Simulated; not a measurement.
BaO2 (I4/mmm, No. 139), treated with r²SCANh (PAW).

Run with plane-wave cutoff 520 eV, 10×10×10 k mesh, Fermi–Dirac smearing 0.01 eV, scalar-relativistic PAW data made under PBE.

Cell (measured lattice):

Space group I4/mmm (No. 139); a = b = 3.8114 Å, c = 6.8215 Å, α = β = γ = 90.00°

| atom | site | symmetry | x | y | z |
|---|---|---|---|---|---|
| Ba | 2a | 4/mmm | 0.0000 | 0.0000 | 0.0000 |
| O | 4e | 4mm | 0.0000 | 0.0000 | 0.3910 |
(The calculation used a cell of 3 atoms; values per cell refer to that cell.)

Question: What does this level give for the band gap and direct gap at Γ?

Answer: 
band gap: 3.57 eV (on the SCF k mesh)
direct gap at Γ: 5.91 eV

Note: cell and atoms aren't relaxed at this level (largest force component 0.46 eV/Å, pressure -0.7 GPa).

Spin–orbit coupling is not included.

The computed numbers hold no vibrational or temperature effects.
